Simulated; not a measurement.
Run on HgF₂ (fluorite structure, Fm-3m, lowered to I4mm by moving the Hg atom; 3 atoms in the cell): relaxation of the atoms.

Level of theory: LDA (PW92), default PAW files made with PBE (plane waves).

The change in words: one atom moved by 0.15 angstrom; relax: default → atoms; relax.f_tol: default → 0.03 eV/Å. Reference geometry:
```yaml
crystal:
  lattice:
    - [0.00000, 2.79207, 2.79207]
    - [2.79207, 0.00000, 2.79207]
    - [2.79207, 2.79207, 0.00000]
  atoms:
    - { symbol: Hg, position: [0.00000, 0.00000, 0.00000] }
    - { symbol: F, position: [0.75000, 0.75000, 0.75000] }
    - { symbol: F, position: [0.25000, 0.25000, 0.25000] }
```

Reference input (self-consistent single point, DFT, LDA (PW92), plane waves, default PAW files made with PBE): basis.ecutwfc = 420 eV; kpoints.mp_grid.grid = 8 8 8; hamiltonian.xc = lda; hamiltonian.pseudopotentials = {kind: paw} (the program's default PAW files); scf.occupations.method = fixed. This run's input differs from it in these lines:

```diff
@@ -6,3 +6,3 @@
   atoms:
-    - { symbol: Hg, position: [0.00000000, 0.00000000, 0.00000000] }
+    - { symbol: Hg, position: [0.02686200, 0.02686200, -0.02686200] }
     - { symbol: F, position: [0.75000000, 0.75000000, 0.75000000] }
@@ -18,2 +18,4 @@
   occupations: { method: fixed }
+relax:
+  f_tol: 0.03
 output:
```

Log, with long lists cut:

```
   [... SCF lines of the steps left out ...]
relax step   1: F+E_penalty+E_count = -15108.46914000 eV  Δ(F+E_penalty+E_count) = +0.000e0 eV  max|allowed force component| = 4.521e-1 eV/Å  Δτ_max = 0.0000 Å  (6 SCF iters, dr2 threshold 2.25e-5 eV, accepted)
relax step   2: F+E_penalty+E_count = -15108.48578069 eV  Δ(F+E_penalty+E_count) = -1.664e-2 eV  max|allowed force component| = 3.216e-1 eV/Å  Δτ_max = 0.0287 Å  (5 SCF iters, dr2 threshold 1.28e-5 eV, accepted)
relax step   3: F+E_penalty+E_count = -15108.50297094 eV  Δ(F+E_penalty+E_count) = -1.719e-2 eV  max|allowed force component| = 6.395e-3 eV/Å  Δτ_max = 0.0699 Å  (6 SCF iters, dr2 threshold 6.46e-6 eV, accepted)
relax step   4: F+E_penalty+E_count = -15108.50297098 eV  Δ(F+E_penalty+E_count) = -3.882e-8 eV  max|allowed force component| = 6.552e-3 eV/Å  Δτ_max = 0.0000 Å  (2 SCF iters, accepted)
the relaxation is at rest under the 8 symmetry operations that the run kept from its start: a minimum is not shown …
Stability not checked: this state was not tested for a lower state beside it, because too few of the mixer's solves of this state at the end of the SCF gave a …
Free energy (F): -15108.502971 eV
Internal energy: -15108.502971 eV  (E = F + TS)
E sigma→0 (E₀):  -15108.502971 eV
Fermi energy:    6.125639 eV
--- Forces (eV/Å), atoms counted from 1 ---
  atom   1  Hg     0.00000000     0.00000000    -0.00657116
  atom   2  F      0.00000000    -0.00000000     0.00325632
   [... lines left out ...]
  F+E_penalty+E_count = -15108.50297098 eV   max|allowed force component| = 6.552e-3 eV/Å
  atoms:
    - { symbol: Hg, position: [0.009215514396043305, 0.009215514396043305, -0.009215514396043305] }
    - { symbol: F, position: [0.7588232428019783, 0.7588232428019783, 0.7411767571980217] }
    - { symbol: F, position: [0.2588232428019783, 0.2588232428019783, 0.24117675719802167] }
```

The run converged.  The full log also holds: “iter 5 did not close the SCF: its close was put off for the readings that it lacked (scf_convergence_deferred on its scf_iter line)”.

Summary of the result:
- Free energy E − TS (on the zero of these files): -15108.5030 eV
- Top of the valence band (on the code's own zero): 6.13 eV
- Gap on the k-point mesh: 0.70 eV
- Pressure: -7.11 GPa
- Largest force (vector length): 0.007 eV/Å
- Relaxation steps: 4

The starting cell comes from a database of computed structures (which also holds hypothetical and non-ambient phases and stackings), without a prior relaxation at this level. Its lattice was rescaled by up to half a per cent. For this run, on top of that: one atom moved by 0.15 angstrom. Spin-orbit coupling is off. The relaxation keeps the symmetry of its start, so its end need not be a minimum. The program's pressure includes its estimate of the finite-basis (Pulay) stress. Without the estimate this run gives -7.91 GPa.

Keys are those of the program.
